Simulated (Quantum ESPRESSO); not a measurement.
**Short convergence ladders for GaSb (R3m, 2 atoms in the cell)**

```xyz
2
Lattice="0.0000 3.0652 3.0652 3.0652 0.0000 3.0652 3.0652 3.0652 0.0000" Properties=species:S:1:pos:R:3 pbc="T T T"
Ga     0.0289     0.0289     0.0289
Sb     1.5326     1.5326     1.5326
```

Base method: PBEsol, PseudoDojo standard norm-conserving (PBESOL) pseudopotentials (plane waves; Quantum ESPRESSO 7.5).

Base settings: ecutwfc = 80 Ry; occupations = smearing; smearing = fd; degauss = 0.00147 Ry; potentials = {Ga: Ga.upf, Sb: Sb.upf}; K_POINTS = automatic 3 3 3 0 0 0; conv_thr = 1e-10 Ry; mixing_beta = 0.3.

The count of work is k-points × plane waves × bands × iterations; it is no time. Core times come from one kind of shared machine, to one figure; runs under 30 s give none.

**The cutoff for other potential files**

Level: DFT, PBEsol, plane waves, SSSP 1.1.2 precision (PBE) pseudopotentials.

In this ladder: pseudopotentials = {Ga: Ga.pbe-dn-kjpaw_psl.1.0.0.UPF, Sb: sb_pbe_v1.4.uspp.F.UPF}; input_dft = pbesol. Moved along: ecutrho.

The second cell is the first with its lattice scaled by 0.98.

The mesh stays at the base's, so the ladder's end is converged at best in this setting alone.

Only quantities that move along the ladder and can be compared are tabulated.

| ecutwfc | free energy less the last step's (meV/atom) | energy of the compressed cell less the first (meV/atom) | pressure (GPa) | largest difference of a force vector from the last step's (eV/Å) | count of work / last | core time / last (rough) |
|---|---|---|---|---|---|---|
| 38 Ry | 115.58 | 40.15 | 0.89 | 0.012 | 0.11 | 0.1 |
| 47 Ry | 29.96 | 31.08 | 1.44 | 0.001 | 0.16 | 0.2 |
| 59 Ry | 21.17 | 31.19 | 1.87 | 0.001 | 0.23 | 0.2 |
| 72 Ry | 13.99 | 30.42 | 1.84 | 0.000 | 0.28 | 0.3 |
| 85 Ry | 12.50 | 30.41 | 1.86 | 0.000 | 0.39 | 0.5 |
| 102 Ry | 6.01 | 30.28 | 1.77 | 0.000 | 0.38 | 0.5 |
| 128 Ry | 3.37 | 30.30 | 1.87 | 0.000 | 0.77 | 0.8 |
| 170 Ry | 0.00 | 30.28 | 1.90 | 0.000 | 1.0 | 1 |

Coarsest ecutwfc that holds the pressure within 0.5 GPa of the last step, with all finer ones: 47 Ry, at 0.16 of the last step's count of work and about 0.2 of the last step's time; the step before is off by 1.0 GPa.

Coarsest ecutwfc that holds the energy of the compressed cell less the first within 0.2 meV/atom of the last step, with all finer ones: 72 Ry, at 0.28 of the last step's count of work and about 0.3 of the last step's time; the step before is off by 0.92 meV/atom.

Coarsest ecutwfc that holds the forces within 0.01 eV/Å of the last step, with all finer ones: 47 Ry, at 0.16 of the last step's count of work and about 0.2 of the last step's time; the step before is off by 0.012 eV/Å.

Two neighbours can agree and both be off: 47 Ry and 59 Ry differ by 0.11 meV/atom in the energy of the compressed cell less the first, yet both lie well off the last step, 59 Ry by 0.92 meV/atom.

At the lowest cutoff the pressure lies 1.0 GPa under the last step's, the usual sign of Pulay stress in an incomplete plane-wave basis.

**The density cutoff**

The second cell is the first with its lattice scaled by 0.98.

The mesh stays at the base's, so the ladder's end is converged at best in this setting alone.

Only quantities that move along the ladder and can be compared are tabulated.

| ecutrho | free energy less the last step's (meV/atom) | energy of the compressed cell less the first (meV/atom) | pressure (GPa) |
|---|---|---|---|
| 160 Ry | -49.82 | 32.77 | 4.79 |
| 240 Ry | -0.01 | 30.80 | 1.85 |
| 320 Ry | 0.00 | 30.79 | 1.85 |
| 400 Ry | 0.00 | 30.79 | 1.85 |
| 480 Ry | 0.00 | 30.79 | 1.85 |
| 640 Ry | 0.00 | 30.79 | 1.85 |
| 800 Ry | 0.00 | 30.79 | 1.85 |
| 960 Ry | 0.00 | 30.79 | 1.85 |
| 1280 Ry | 0.00 | 30.79 | 1.85 |

Coarsest ecutrho that holds the pressure within 0.1 GPa of the last step, with all finer ones: 240 Ry; the step before is off by 2.9 GPa.

Coarsest ecutrho that holds the energy of the compressed cell less the first within 0.5 meV/atom of the last step, with all finer ones: 240 Ry; the step before is off by 2.0 meV/atom.

Coarsest ecutrho that holds the free energy within 5 meV/atom of the last step, with all finer ones: 240 Ry; the step before is off by 50 meV/atom.

On the base run: the starting cell has typed, rounded lattice constants, without a prior relaxation at this level. Its lattice was rescaled by up to half a per cent. One atom was moved a little off its site on purpose. The run gives no clean gap (levels at the Fermi energy touch, overlap or are partly filled at this smearing), which alone does not show that the compound is a metal. Without a gap this mesh is coarse (it stands for a supercell whose shortest vector is 13 Å).
